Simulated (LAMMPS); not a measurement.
An MD run on a free-standing liquid film of Si, 896 atoms, at 1940 K.

Computed with classical MD, pair style meam/spline, file Si_1.meam.spline (LAMMPS).

| z (Å) | number density (Å⁻³) |
|---|---|
| -21.10 | 0.0000 |
| -20.10 | 0.0001 |
| -19.09 | 0.0017 |
| -18.09 | 0.0165 |
| -17.08 | 0.0503 |
| -16.08 | 0.0661 |
| -15.07 | 0.0631 |
| -14.07 | 0.0651 |
| -13.06 | 0.0651 |
| -12.06 | 0.0635 |
| -11.05 | 0.0647 |
| -10.05 | 0.0649 |
| -9.040 | 0.0639 |
| -8.040 | 0.0647 |
| -7.030 | 0.0651 |
| -6.030 | 0.0637 |
| -5.020 | 0.0645 |
| -4.020 | 0.0648 |
| -3.010 | 0.0640 |
| -2.010 | 0.0651 |
| -1.000 | 0.0645 |
| 0.000 | 0.0644 |
| 1.000 | 0.0644 |
| 2.010 | 0.0650 |
| 3.010 | 0.0641 |
| 4.020 | 0.0639 |
| 5.020 | 0.0647 |
| 6.030 | 0.0650 |
| 7.030 | 0.0642 |
| 8.040 | 0.0643 |
| 9.040 | 0.0645 |
| 10.05 | 0.0652 |
| 11.05 | 0.0631 |
| 12.06 | 0.0648 |
| 13.06 | 0.0647 |
| 14.07 | 0.0650 |
| 15.07 | 0.0649 |
| 16.08 | 0.0603 |
| 17.08 | 0.0323 |
| 18.09 | 0.0075 |
| 19.09 | 0.0005 |
| 20.10 | 0.0000 |

Read from the full data:
- number density in the middle: 0.0645 Å⁻³
